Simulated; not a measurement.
A bare Pt wire along [111], 13 atoms a period, stretched and compressed along its axis from its relaxed period of 6.319 Å, atoms relaxed at each length.

Method: PBE (plane waves to 420 eV, PAW). Mesh 1×1×10. No spin polarisation, so a magnetic state wasn't tested. Isolated but for its images some 11 Å away. An idealised model, cut from the bulk lattice. Only distortions within the start's symmetry and period were free. Values not marked SOC lack spin–orbit coupling. Buckling under compression is shut out by symmetry and the short period. Energies are free energies at a Fermi–Dirac width of 0.05 eV, from the unstrained cell.

```
strain (%)  energy (meV a period)  axial force (nN)
----------  ---------------------  ----------------
-3.0                         +141             -2.36
-1.5                            ?                 ?
0.0                             0              0.00
+1.5                            ?                 ?
+3.0                         +134             +2.20
+6.0                         +503             +3.95
```

### Question
Some entries are withheld; supply them.

### Answer

- -1.5, energy (meV a period): +35
- -1.5, axial force (nN): -1.22
- +1.5, energy (meV a period): +34
- +1.5, axial force (nN): +1.12
